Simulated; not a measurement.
**One system, several functionals: LiH (rock salt), {110} plane, cut in the gap of 1.42 Å between HLi and HLi layers, slip along <001>**

Plane waves (420 eV; r2SCAN 500 eV), PAW. Every level runs on PBE's geometry and lattice, references too; where a level's own lattice differs, its energies carry a bias. One fault in a tilted cell, atoms relaxed along the normal alone, height of the stack held, which raises the peaks: with the height free to relax, the fault energies would be lower. The relaxation kept the symmetry of its start, so a lower minimum of less symmetry isn't excluded. Γ-centred 7×9×2 mesh, Fermi-Dirac smearing of 0.05 eV. Scalar-relativistic, no spin-orbit coupling.

```json
[
 {"level": "LDA", "highest fault energy of the shifts 1/6, 1/3, 1/2 and 2/3 (J/m²)": "2.14", "pressure of the bulk reference at PBE's lattice (GPa)": "-2.7", "cost of a single point against PBEsol's (rough)": "1"},
 {"level": "PBEsol", "highest fault energy of the shifts 1/6, 1/3, 1/2 and 2/3 (J/m²)": "2.27", "pressure of the bulk reference at PBE's lattice (GPa)": "-0.7", "cost of a single point against PBEsol's (rough)": "1"},
 {"level": "PBE", "highest fault energy of the shifts 1/6, 1/3, 1/2 and 2/3 (J/m²)": "2.27", "pressure of the bulk reference at PBE's lattice (GPa)": "0.0", "cost of a single point against PBEsol's (rough)": "like PBEsol"},
 {"level": "r2SCAN", "highest fault energy of the shifts 1/6, 1/3, 1/2 and 2/3 (J/m²)": "2.37", "pressure of the bulk reference at PBE's lattice (GPa)": "0.0", "cost of a single point against PBEsol's (rough)": "2"}
]
```
